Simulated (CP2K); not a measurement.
A self-consistent single point of KCl (Fm-3m, 2 atoms in the cell) with CP2K

Method of the run: PBEsol, GPW, DZVP-MOLOPT-SR-GTH basis, GTH-PBE potentials (GTH_POTENTIALS) run with CP2K 2026.2.

The input file:

```
&GLOBAL
  PROJECT calc
  RUN_TYPE ENERGY_FORCE
  PRINT_LEVEL LOW
&END GLOBAL
&FORCE_EVAL
  METHOD Quickstep
  STRESS_TENSOR ANALYTICAL
  &DFT
    BASIS_SET_FILE_NAME BASIS_MOLOPT
    POTENTIAL_FILE_NAME GTH_POTENTIALS
    &QS
      METHOD GPW
      EPS_DEFAULT 1E-11
    &END QS
    &MGRID
      CUTOFF 500
      REL_CUTOFF 50
      NGRIDS 5
    &END MGRID
    &SCF
      SCF_GUESS ATOMIC
      EPS_SCF 1E-7
      MAX_SCF 100
      ADDED_MOS 4
      &DIAGONALIZATION
        ALGORITHM STANDARD
      &END DIAGONALIZATION
      &MIXING
        METHOD BROYDEN_MIXING
        ALPHA 0.4
        NBUFFER 8
        BETA 1.5
      &END MIXING
      &SMEAR ON
        METHOD FERMI_DIRAC
        ELECTRONIC_TEMPERATURE [K] 116.05
      &END SMEAR
    &END SCF
    &KPOINTS
      SCHEME MONKHORST-PACK 5 5 5
    &END KPOINTS
    &XC
      &XC_FUNCTIONAL
        &PBE
          PARAMETRIZATION PBESOL
        &END PBE
      &END XC_FUNCTIONAL
    &END XC
    &PRINT
      &MO
        EIGENVALUES T
        OCCUPATION_NUMBERS T
        NDIGITS 8
        FILENAME mo
        &EACH
          QS_SCF 0
        &END EACH
        ADD_LAST NUMERIC
      &END MO
      &MULLIKEN OFF
      &END MULLIKEN
    &END PRINT
  &END DFT
  &SUBSYS
    &CELL
      ABC 4.44327500 4.44327523 4.44327537
      ALPHA_BETA_GAMMA 59.99999725 59.99999534 59.99999425
      PERIODIC XYZ
    &END CELL
    &COORD
      K        0.00000000     0.00000000     0.00000000
      Cl       4.44327550     2.56532600     1.81395950
    &END COORD
    &KIND K
      BASIS_SET DZVP-MOLOPT-SR-GTH-q9
      POTENTIAL GTH-PBE-q9
    &END KIND
    &KIND Cl
      BASIS_SET DZVP-MOLOPT-SR-GTH-q7
      POTENTIAL GTH-PBE-q7
    &END KIND
  &END SUBSYS
  &PRINT
    &FORCES ON
    &END FORCES
    &STRESS_TENSOR ON
    &END STRESS_TENSOR
  &END PRINT
&END FORCE_EVAL
```

Output (repeated stretches shortened):

```
 GLOBAL| Method name                                                        CP2K
 GLOBAL| Project name                                                       calc
 GLOBAL| Run type                                                   ENERGY_FORCE

 TOTAL NUMBERS AND MAXIMUM NUMBERS

  Total number of            - Atomic kinds:                                   2
                             - Atoms:                                          2
                             - Shell sets:                                     2
                             - Shells:                                        11
                             - Primitive Cartesian functions:                 10
                             - Cartesian basis functions:                     29
                             - Spherical basis functions:                     27

  Maximum angular momentum of- Orbital basis functions:                        2
                             - Local part of the GTH pseudopotential:          2
                             - Non-local part of the GTH pseudopotential:      3

 SCF PARAMETERS         Density guess:                                    ATOMIC
                        max_scf:                                             100
                        max_diis:                                              4
                        eps_scf:                                        1.00E-07
                        eps_diis:                                       1.00E-01
                        eps_eigval:                                     1.00E-05
                        level_shift [a.u.]:                             0.000000
                        added MOs                                         4    0
                        Mixing method:                            BROYDEN_MIXING
                                                charge density mixing in g-space
                        Smear method:                                FERMI_DIRAC
                        Electronic temperature [K]:                        116.0
                        Electronic temperature [a.u.]:                  3.68E-04
                        Accuracy threshold:                             1.00E-10
                        No outer SCF

 Extrapolation method: initial_guess

 Number of electrons:                                                         16
 Number of occupied orbitals:                                                  8
 Number of molecular orbitals:                                                12

 Number of orbital functions:                                                 27
 Number of independent orbital functions:                                     27

 SCF WAVEFUNCTION OPTIMIZATION

  Step     Update method      Time    Convergence         Total energy    Change
     1 NoMix/Diag. 0.40E+00      -     0.94430654       -43.2442888530 -4.32E+01
     2 Broy./Diag. 0.40E+00      -     0.02513841       -42.8743678664  3.70E-01
     3 Broy./Diag. 0.40E+00      -     0.07034944       -43.0921579878 -2.18E-01
     4 Broy./Diag. 0.40E+00      -     0.00860779       -43.2787967778 -1.87E-01
     5 Broy./Diag. 0.40E+00      -     0.00467318       -43.2619743412  1.68E-02
     6 Broy./Diag. 0.40E+00      -     0.00154759       -43.2625629504 -5.89E-04
     7 Broy./Diag. 0.40E+00      -     0.00012849       -43.2589550921  3.61E-03
   [... 2 lines left out ...]
    10 Broy./Diag. 0.40E+00      -     0.00002939       -43.2576881010  1.17E-04
    11 Broy./Diag. 0.40E+00      -     0.00001300       -43.2576231866  6.49E-05
    12 Broy./Diag. 0.40E+00      -     0.00000301       -43.2576049222  1.83E-05
    13 Broy./Diag. 0.40E+00      -     0.00000104       -43.2576053947 -4.73E-07
    14 Broy./Diag. 0.40E+00      -     0.00000010       -43.2576060207 -6.26E-07

  *** SCF run converged in    14 steps ***

  Electronic density on regular grids:        -16.0000000000        0.0000000000
  Core density on regular grids:               15.9999999999       -0.0000000001
  Total charge density on r-space grids:       -0.0000000001
  Total charge density g-space grids:          -0.0000000001

  Overlap energy of the core charge distribution:               0.00000000000000
  Self energy of the core charge distribution:                -90.83796313157626
  Core Hamiltonian energy:                                     21.23924102547226
  Hartree energy:                                              33.53313081254819
  Exchange-correlation energy:                                 -7.19201472712414
  Electronic entropic energy:                                  -0.00000000000000
  Fermi energy:                                                 0.14281323005823

  Total energy:                                               -43.25760602067996
  Total energy (extrapolated to T->0):                        -43.25760602067996

 ENERGY| Total FORCE_EVAL ( QS ) energy [hartree]            -43.257606762704420

 FORCES| Atomic forces [hartree/bohr]
 FORCES|   Atom     x               y               z               |f|
 FORCES|      1  1.11851970E-11 -2.12313744E-11  3.74589504E-11   4.44865469E-11
 FORCES|      2 -3.42837318E-11  6.51438818E-11 -1.14753386E-10   1.36335759E-10
 FORCES| Sum    -2.30985348E-11  4.39125074E-11 -7.72944351E-11
 FORCES| Total atomic force                                       9.18492260E-11

 STRESS| Analytical stress tensor [bar]
 STRESS|                        x                   y                   z
 STRESS|      x       -1.03255940782E+03  -6.04015990096E-02  -4.25501139617E-02
 STRESS|      y       -6.04015990096E-02  -1.03249953922E+03  -1.94568353492E-02
 STRESS|      z       -4.25501139617E-02  -1.94568353492E-02  -1.03249106709E+03
 STRESS| 1/3 Trace                                            -1.03251667138E+03
```

The run converged in 14 iterations.

The starting cell comes from a database of computed structures (which also holds hypothetical and non-ambient phases and stackings), without a prior relaxation at this level. Values carry the incompleteness of an atom-centred basis. The potentials were made for another functional than the one used.
